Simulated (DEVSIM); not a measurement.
Structure: abrupt GaP n-p junction, at 300 K.

```
layer (left to right)  material  thickness (μm)  Nd (cm⁻³)  Na (cm⁻³)  τn (s)  τp (s)
---------------------  --------  --------------  ---------  ---------  ------  ------
1                           GaP           0.690     4.9e18          -  1.2e-6  1.2e-6
2                           GaP             190          -     2.6e17  1.2e-6  1.2e-6
```

Left contact: ohmic. Right contact: ohmic. Voltage is applied to the left contact. Recombination: SRH at mid-gap, radiative, Auger. Mobility is μmin + (μ − μmin)/(1 + (N/Nref)^α).

The device is made up for the run: typed textbook-type constants, with dimensions and the other settings drawn at random. Values at 300 K; Nc and Nv go as T^1.5, mobilities as T to minus their exponent, the gap by Varshni's rule with the affinity fixed.

| parameter | GaP |
|---|---|
| gap (eV) | 2.26 |
| affinity (eV) | 3.8 |
| permittivity | 11.1 |
| Nc (cm⁻³) | 1.8e19 |
| Nv (cm⁻³) | 1.9e19 |
| μn (cm²/Vs) | 250 |
| μp (cm²/Vs) | 150 |
| μn,min | 10 |
| μp,min | 10 |
| Nref,n | 4.4e18 |
| Nref,p | 1e18 |
| αn | 0.8 |
| αp | 0.85 |
| T exponent of μn | 1.6 |
| T exponent of μp | 1.98 |
| B (cm³/s) | 1e-13 |
| Cn (cm⁶/s) | 1e-30 |
| Cp (cm⁶/s) | 1e-30 |
| Varshni α (eV/K) | 0.00058 |
| Varshni β (K) | 372 |

DEVSIM, 1D drift-diffusion, Boltzmann statistics, complete ionisation; no tunnelling, impact ionisation, image-force lowering or self-heating.

Base results: largest field in the device at zero bias (V/cm) 410000; dark forward voltage at 1 A/cm² (V) 1.918; potential step across the device at zero bias (V) 2.115; dark forward voltage at 100 A/cm² (V) 2.332.

What follows from this one change: minority lifetime in layer 2 1.2e-06 → 1.2e-07 s?

largest field in the device at zero bias little changed (410000 V/cm); dark forward voltage at 1 A/cm² 1.918 → 1.894 V; potential step across the device at zero bias little changed (2.115 V); dark forward voltage at 100 A/cm² 2.332 → 2.379 V.

What follows from this one change: doping Nd of layer 1 4.9e+18 → 4.9e+17 cm^-3?

largest field in the device at zero bias 410000 → 330000 V/cm; dark forward voltage at 1 A/cm² 1.918 → 1.868 V; potential step across the device at zero bias 2.115 → 2.056 V; dark forward voltage at 100 A/cm² 2.332 → 2.343 V.

What follows from this one change: temperature 300 → 250 K?

largest field in the device at zero bias little changed (410000 V/cm); dark forward voltage at 1 A/cm² 1.918 → 2.004 V; potential step across the device at zero bias 2.115 → 2.171 V; dark forward voltage at 100 A/cm² 2.332 → 2.312 V.

What follows from this one change: thickness of layer 1 0.69 → 3.4 μm?

largest field in the device at zero bias little changed (410000 V/cm); dark forward voltage at 1 A/cm² 1.918 → 1.923 V; potential step across the device at zero bias little changed (2.115 V); dark forward voltage at 100 A/cm² little changed (2.329 V).

What follows from this one change: constant mobility in place of the doping-dependent one?

largest field in the device at zero bias little changed (410000 V/cm); dark forward voltage at 1 A/cm² 1.918 → 1.902 V; potential step across the device at zero bias little changed (2.115 V); dark forward voltage at 100 A/cm² 2.332 → 2.269 V.

What follows from this one change: Auger recombination switched off?

largest field in the device at zero bias little changed (410000 V/cm); dark forward voltage at 1 A/cm² little changed (1.919 V); potential step across the device at zero bias little changed (2.115 V); dark forward voltage at 100 A/cm² 2.332 → 2.325 V.
